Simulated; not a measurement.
Starting geometry of a relaxation of a model of amorphous Si28O62 on 4H silicon carbide (0001), as a relaxation without the moments of this run left it. It is a model cell: composition and starting density were chosen by hand.

```
C40O31Si54
1.0
   12.37635     0.00000     0.00000
    0.00000    10.71824     0.00000
    0.00000     0.00000    23.38761
C Si O
80 108 62
Cartesian
 12.35451   1.85947   0.18812
  1.35374   4.40658   0.30137
 12.27490   7.14909   0.33181
  1.54022   9.79101   0.36207
  2.99064   1.79354   0.36746
  4.45950   4.54584   0.06079
  2.97138   7.11290   0.27420
  4.61761   9.87792   0.35475
  6.11287   1.81899   0.40645
  7.64202   4.46357   0.33790
  6.15152   7.11833   0.20669
  7.53602   9.92112   0.10558
  9.24959   1.85497   0.13193
 10.74310   4.49332   0.47705
  9.07595   7.10270   0.11094
 10.75189   9.84212   0.15350
 12.32203   0.00185   2.70684
  1.46479   2.67677   2.85944
 12.30144   5.36301   2.84772
  1.47840   8.02516   2.83629
  3.04511  10.71708   2.83746
  4.57003   2.71431   2.74093
  2.98830   5.34236   2.77200
  4.56551   8.02736   2.76355
  6.13196   0.01027   2.87620
  7.69789   2.68003   2.76734
  6.08192   5.35458   2.73706
  7.63996   8.06704   2.74955
  9.20218   0.00895   2.67514
 10.76772   2.67268   2.79114
  9.20052   5.39072   2.79835
 10.71980   8.05501   2.76069
  1.47369   0.88302   5.33591
 12.31088   3.57192   5.34921
  1.48323   6.24760   5.35217
 12.30769   8.93571   5.31214
  4.58442   0.90120   5.32482
  3.03705   3.57007   5.33233
  4.56925   6.23916   5.29414
  3.03683   8.92406   5.32697
  7.69960   0.88837   5.31158
  6.13673   3.56826   5.28478
  7.66892   6.25441   5.28973
  6.12212   8.91828   5.32317
 10.76699   0.88173   5.30145
  9.23346   3.58128   5.31787
 10.76496   6.26877   5.33203
  9.21357   8.93669   5.29407
 12.31540  10.70928   7.86781
  1.50249   2.68315   7.87598
 12.31036   5.36029   7.87042
  1.49275   8.04360   7.85992
  3.03730  10.71183   7.83435
  4.60996   2.67427   7.82937
  3.04128   5.36154   7.84766
  4.58749   8.01945   7.81771
  6.15436  10.70933   7.81996
  7.68654   2.67137   7.80764
  6.14654   5.35382   7.80007
  7.69799   8.01914   7.82935
  9.23309  10.69616   7.85413
 10.77629   2.67976   7.85511
  9.24290   5.35838   7.86190
 10.77816   8.04619   7.85743
 12.34188   1.79136  10.38860
  1.49502   4.50150  10.42956
 12.34125   7.14832  10.36719
  1.50628   9.83619  10.43568
  3.09468   1.78401  10.38353
  4.61742   4.46546  10.30052
  3.05578   7.14100  10.41938
  4.61220   9.81156  10.26358
  6.17908   1.76622  10.39402
  7.70306   4.44464  10.32774
  6.14345   7.13470  10.33151
  7.67421   9.75479  10.40145
  9.23146   1.76224  10.30747
 10.80141   4.44688  10.54613
  9.27044   7.14252  10.42329
 10.77398   9.82374  10.48677
 12.33322   0.05548   0.74212
  1.51447   2.64583   0.96204
 12.24554   5.41865   0.90264
  1.39780   8.00709   0.92974
  3.04506   0.07368   0.91618
  4.53327   2.68562   0.66319
  2.93980   5.31871   0.85744
  4.54655   8.06108   0.85039
  6.10374   0.11250   1.01185
  7.65830   2.71232   0.76780
  6.10996   5.31244   0.78357
  7.61594   8.18776   0.84997
  9.16907   0.05162   0.69760
 10.77743   2.72110   0.86396
  9.17469   5.29264   0.84826
 10.85464   8.09571   0.84922
  1.48007   0.88548   3.40674
 12.30074   3.58028   3.42395
  1.46034   6.24484   3.43174
 12.30108   8.93888   3.37352
  4.57478   0.93335   3.40177
  3.03168   3.56355   3.39875
  4.55218   6.23187   3.36673
  3.02319   8.93111   3.40792
  7.69629   0.91649   3.39018
  6.13102   3.56599   3.34273
  7.64244   6.25612   3.35075
  6.10337   8.93527   3.41132
 10.76040   0.88288   3.34617
  9.21541   3.58449   3.38241
 10.74913   6.26372   3.40038
  9.19438   8.95958   3.36077
 12.30532  10.71064   5.92783
  1.48751   2.67917   5.91837
 12.30335   5.36162   5.93755
  1.48664   8.04095   5.93135
  3.03452  10.71496   5.91288
  4.59854   2.68222   5.90837
  3.03085   5.35782   5.92680
  4.57655   8.01922   5.91554
  6.14427  10.71813   5.90376
  7.68212   2.67947   5.89442
  6.13039   5.35299   5.88819
  7.67742   8.03033   5.91286
  9.22684  10.70652   5.92484
 10.76674   2.67909   5.91652
  9.22505   5.36695   5.92093
 10.75995   8.05096   5.92844
 12.31432   1.77476   8.42267
  1.48866   4.49879   8.44773
 12.32105   7.15120   8.47678
  1.49181   9.82489   8.47953
  3.07930   1.77451   8.41657
  4.60706   4.46839   8.41755
  3.04581   7.14858   8.47240
  4.60533   9.81026   8.39985
  6.15993   1.77298   8.44650
  7.69015   4.45256   8.42818
  6.14394   7.13821   8.43024
  7.68146   9.78741   8.46099
  9.22075   1.77267   8.41892
 10.77819   4.46420   8.50703
  9.24367   7.14646   8.49102
 10.77288   9.81484   8.50680
 12.34196   0.01133  11.05360
  1.53733   2.69687  10.61214
 12.34651   5.42126  11.12199
  1.50450   8.03308  11.01618
  3.10462  10.68995  10.92499
  4.66489   2.71036  10.94973
  3.10425   5.34626  10.96796
  4.61961   8.04526  10.94259
  6.13873  10.68176  10.95413
  7.72146   2.68395  10.95618
  6.15276   5.35055  10.89660
  7.68315   7.96045  11.04811
  9.16796  10.69735  10.95788
 10.75857   2.61868  10.92944
  9.21110   5.35292  11.01959
 10.82381   8.01399  11.08061
  0.99082   8.20750  16.40470
  0.15251   2.75850  21.89176
 10.85329   7.97021  19.45793
  7.60797   1.44275  19.77857
  1.77961   1.86400  14.72834
 12.24316  10.13814  17.53036
  4.65043   9.80551  13.17153
  7.59192   6.06836  13.25366
  3.18666  10.08299  15.65022
  6.52116  10.08637  21.84127
 11.83361   0.78984  13.28201
  9.67735   2.00033  21.67855
  3.34152   1.84420  17.22829
  1.58343   9.70033  20.95132
  3.93852   5.24033  16.21634
  6.15561   7.33827  20.69986
  9.06518   1.64467  13.28078
  0.08341   7.27012  13.41441
  7.01618   5.19370  16.28710
 10.13244   0.28882  15.55708
  6.39432   2.27691  17.21707
  3.48596   6.04041  21.13432
  1.26438   7.02272  19.30614
  7.85159  10.30390  17.40655
  1.67030   1.31138  19.48464
 10.90206   9.90986  21.68173
  8.00560   7.27294  18.32158
  3.70398   3.84024  13.43718
 12.03902   6.85038  19.64707
 11.28535   0.48409  16.67630
  4.74668   2.90130  12.58804
  1.36353   8.02248  12.67855
  7.14115   3.54491  16.45241
  0.78929   0.50014  18.34193
 11.08049   7.93823  12.74594
  8.99180  10.08063  16.22628
 10.98501  10.47334  14.22580
 10.96300   2.98877  21.41949
  8.98311   5.38889  12.66466
  6.34671   6.77507  22.22346
  7.99209   6.05348  17.24275
  3.34217  10.61016  12.55253
  2.47677   0.18028  20.31269
 10.65576   2.07555  12.64900
  2.11892   9.49394  22.44717
  0.82510   2.24424  20.48412
  6.26757   5.38828  12.54630
  6.56907   8.90924  20.70262
  3.18462   5.15038  12.60394
  4.17502   4.74741  21.95750
  2.12359   0.27080  14.78046
  2.27764   5.89338  19.96114
  7.43146   8.74132  17.74438
  6.76314   0.70020  20.94119
  7.12911   6.71055  19.56897
  5.48293   5.65110  16.63704
  8.35002   0.33184  18.78180
  2.23158   2.46499  16.16586
  8.94469   7.07091  22.24199
  4.92418   9.98766  22.32041
  1.72930   8.47170  19.90443
  6.81010   0.72866  16.74833
 10.02079   0.46474  21.18209
  7.48060   5.72705  14.80973
  5.98864  10.57547  12.61448
  2.81955   7.04602  22.23383
  4.64232   6.86704  20.29514
  0.04415  10.20342  21.14267
  4.63598   8.26295  12.59878
  8.59540   2.47916  20.54662
  9.57175   7.35072  18.71358
 11.32932   9.23294  18.51861
  0.21437   1.85573  14.25852
  0.24749   7.48209  15.04499
  9.32912   1.60395  14.88338
  3.50842   0.22099  16.99709
  6.65264   2.36158  18.81949
  1.06881   4.11518  22.26386
 10.41103   8.58054  20.89253
  7.64150   7.64631  12.70719
  4.79294   2.51490  16.94436
  2.50980   8.64060  15.91526
  7.97827   2.65911  12.64529
  2.41727   2.81276  13.56778
  4.29875   4.33738  14.83259
  1.25827   7.13449  17.63543
  2.78987   2.20870  18.69717
  4.55451   9.85215  14.78587
  8.91058   0.16786  12.60448
  0.06679   5.70380  12.78733
```

Calculation: PBE, scalar-relativistic without spin-orbit coupling (plane waves to 420 eV, PAW). Sampling: the zone centre alone; Fermi-Dirac width 0.01 eV; collinear spin, started from moments on atoms (at the end a net moment of 2.0 μB, with unpaired spins of both signs, a broken-symmetry state; no other order was tried). One k-point is coarse where levels lie close to the Fermi energy, as here: forces can move by some tenths of an eV/Å on a denser mesh. The cell may change along c alone.

Cut-offs for bonds: C-C 1.78 Å, C-Si 2.19 Å, C-O 1.70 Å, Si-Si 2.60 Å, Si-O 1.96 Å, O-O 1.58 Å. Two cations that share two anions don't count as bonded, nor two that share one unless they lie closer than C-C 1.63 Å, C-Si 2.00 Å, Si-Si 2.38 Å.

### Question
What does the relaxation do?

### Answer
The energy falls by 1 meV/atom in 13 steps, and the largest force component goes from 0.46 to 0.020 eV/Å. The calculation finished and met its thresholds. The volume changes by -0.1 %, to 3099.8 Å³ (the energy change holds a step of up to some meV/atom where a fresh plane-wave basis is taken at the new cell). Stress components of up to 1.6 GPa stay. Mean coordination at one set of cut-offs (metal atoms count anions alone where O, N, F or Cl are present; crystal and film together): C 3.94 to 3.94, Si 3.97 to 3.97, O 2.00 to 2.00.

### Question
Which 6 atoms move most, and how (Å, apart from the cell's own change and a common shift)?

### Answer

```json
[
 {"atom": "O219", "dx": "0.10", "dy": "-0.12", "dz": "0.03"},
 {"atom": "C15", "dx": "0.07", "dy": "0.06", "dz": "0.08"},
 {"atom": "Si95", "dx": "0.02", "dy": "0.10", "dz": "0.03"},
 {"atom": "C10", "dx": "0.01", "dy": "0.04", "dz": "0.09"},
 {"atom": "O200", "dx": "-0.02", "dy": "-0.07", "dz": "0.00"},
 {"atom": "C5", "dx": "-0.01", "dy": "0.00", "dz": "-0.07"}
]
```
